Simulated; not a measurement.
Base system: ZnO in the wurtzite structure (space group P6_3mc, No. 186; a = 3.2298 Å, c = 5.2148 Å).

Modification: the cell is scaled by 1.0472 in all directions; the atoms relax in the strained cell.

Levels (PAW): PBEsol (420 eV, no SOC); r2SCAN (500 eV, without spin-orbit coupling); HSE06 (420 eV, no spin-orbit coupling).

One geometry, relaxed with PBEsol, under each level:

```csv
level,band gap,lowest conduction level above the VBM at special points,electron mass,pressure
PBEsol,0.51 eV,Γ 0.51 eV; A 3.07 eV; M 5.16 eV; L 5.34 eV,0.098 mₑ (at Γ),-14.75 GPa
r2SCAN,1.02 eV,Γ 1.02 eV; A 3.58 eV; M 5.82 eV; L 5.98 eV,0.16 mₑ (at Γ),-15.11 GPa
HSE06,2.21 eV,Γ 2.21 eV; A 4.82 eV; M 7.15 eV,–,–
```

Single points use the geometry relaxed with PBEsol. Their cutoffs differ, which shifts pressures a little. Effective masses come from finite differences of ±0.01 Å⁻¹. No phonon test of stability was made.
